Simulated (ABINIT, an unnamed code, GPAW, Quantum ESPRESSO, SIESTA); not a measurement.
# Code comparison for Au₃S (P6_3/mmc, 8 atoms in the cell)

Self-consistent single point.

```xyz
8
Lattice="5.7578 0.0000 0.0000 -2.8789 4.9864 0.0000 0.0000 0.0000 4.7180" Properties=species:S:1:pos:R:3 pbc="T T T"
S      2.8789     1.6621     1.1795
S      0.0000     3.3243     3.5385
Au     1.4360     0.8291     3.5385
Au     1.4429     4.1574     1.1795
Au     0.0000     1.6581     1.1795
Au     2.8789     3.3283     3.5385
Au     4.3218     0.8291     3.5385
Au    -1.4429     4.1574     1.1795
```

Shared settings, as the unnamed code writes them: kpoints.mp_grid.grid = 2 2 2; scf.occupations.method = gaussian; scf.occupations.width = 0.01 Ry. Potentials and cutoffs stand in the table.

```tsv
code	model	pressure (GPa)	largest force (eV/Å)	cutoff
GPAW	LDA (Perdew-Wang 92), GPAW PAW datasets LDA (gpaw-data 1.0.1)	-1.17	0.060	600 eV
ABINIT	LDA (PW92), norm-conserving pseudopotentials (PseudoDojo nc-sr-04 LDA standard)	-3.82	0.117	38 Ha
unnamed code	LDA (PW92), PAW files made with PBE	-3.58	0.114	30.9 Ry
Quantum ESPRESSO	LDA (PZ), GBRV 1.5 ultrasoft (LDA) pseudopotentials	-3.79	0.114	40 Ry
SIESTA	LDA PW92, numerical atomic orbitals TZP, PseudoDojo LDA standard norm-conserving potentials (rewritten from UPF to PSML)	-6.38	0.204	grid 300 Ry
```

No clean gap comes from GPAW, ABINIT, the unnamed code, Quantum ESPRESSO and SIESTA: levels at the Fermi energy touch, overlap or are partly filled at this smearing.

On the unnamed code's run: spin-orbit coupling is off.

The spread over the programs that give each value: pressure within 5.21 GPa; largest force within 0.144 eV/Å.

SIESTA uses small atom-centred bases, whose incompleteness enters pressures, forces and empty levels differently from a plane-wave cutoff. The unnamed code's pressure is given at a fixed set of plane waves, as the other plane-wave codes print theirs; with its correction for the finite basis it is -3.52 GPa. The same LDA comes in different parametrisations, which differ slightly. In the pressure, GPAW (by 2.51) and SIESTA (by 2.69) lie more than 1 GPa from the median of the plane-wave programs. In the force vectors, SIESTA (by 0.090) lies more than 0.08 eV/Å from the median of the plane-wave programs.

On the base mesh (5 5 5) the same programs gave: the unnamed code pressure -3.70 GPa; Quantum ESPRESSO pressure -3.91 GPa; ABINIT pressure -3.94 GPa; GPAW pressure -1.28 GPa; SIESTA pressure -6.28 GPa.

The starting cell comes from a database of computed structures (which also holds hypothetical and non-ambient phases and stackings), without a prior relaxation at this level. Its lattice was rescaled by a random factor within 2.5 % of one.

Left out of this page: CP2K (on another mesh); FLEUR (not drawn, or without a comparable value).

Keys are those of the unnamed code.
